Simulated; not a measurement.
## Ge: pressure series

The parent structure is Ge (space group P4_32_12, No. 96; a = 5.929 Å, c = 6.954 Å).

Cell and atoms are relaxed at each pressure.

Level of theory: PBEsol/PAW, scalar-relativistic without spin-orbit coupling.

Candidates:
(a) P = 0.3 GPa
(b) P = 10 GPa
(c) P = 5 GPa
(d) P = 7.5 GPa

Before the change:

* **Width of the top valence band**: 1.02 eV

Question: Order them by width of the top valence band, highest first.

Answer: (b) P = 10 GPa (1.37 eV), (d) P = 7.5 GPa (1.29 eV), (c) P = 5 GPa (1.20 eV), (a) P = 0.3 GPa (1.03 eV)

Each relaxation kept the symmetry of its starting cell; stability was not tested.
